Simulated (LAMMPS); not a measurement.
Consider a free wire of Si (diamond structure), 30 Å across, axis along [110] of the conventional cell, 1048 atoms, heated at 2.5e+12 K/s in molecular dynamics.

Computed with classical MD, pair style tersoff, file SiC_1994.tersoff (LAMMPS).

### Question
Estimate the melting temperature on heating, the first temperature step at which 5 % of the atoms have moved over 2 Å for this model.

### Answer
melting temperature on heating: about 2660 K (steps of 51 K); first temperature step at which 5 % of the atoms have moved over 2 Å: 2480 K.
